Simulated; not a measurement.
Start from TiS2 in the CdI2 type structure (space group P-3m1, No. 164; layered, stacked along the Cartesian z axis).

```cif
data_S2Ti
_chemical_formula_sum 'Ti1 S2'
_space_group_name_H-M_alt 'P 1'
_space_group_IT_number 1
_cell_length_a 3.40998
_cell_length_b 3.40998
_cell_length_c 5.74070
_cell_angle_alpha 90.000
_cell_angle_beta 90.000
_cell_angle_gamma 120.000
loop_
_space_group_symop_operation_xyz
  'x, y, z'
loop_
_atom_site_label
_atom_site_type_symbol
_atom_site_fract_x
_atom_site_fract_y
_atom_site_fract_z
_atom_site_occupancy
Ti1 Ti 0.00000 0.00000 0.00000 1
S1 S 0.33333 0.66667 0.24491 1
S2 S 0.66667 0.33333 0.75509 1
```

All numbers come from r2SCAN+rVV10/PAW, no spin-orbit coupling.

One change was made to it. Results:

The density increases by 1.19 g/cm³ (3.22 g/cm³ → 4.41 g/cm³); the band gap becomes zero (base: 0.13 eV); the shortest interatomic distance decreases by 0.107 Å, from 2.419 Å to 2.312 Å.

**Question.** What was done to the base?
A) pressure 60 GPa
B) pressure 30 GPa
C) pressure 9 GPa

**Answer.** B, pressure 30 GPa. For comparison, the density in the other runs: pressure 60 GPa gives 5.11 g/cm³; pressure 9 GPa gives 3.73 g/cm³.

Load acts through the strain it causes; cell and atoms are relaxed under it. Whether these cells are dynamically stable was not tested. Competing high-pressure phases were not computed. The final runs are not spin-polarised. A zero or small gap of TiS2 can be the functional's error rather than a property of the material.
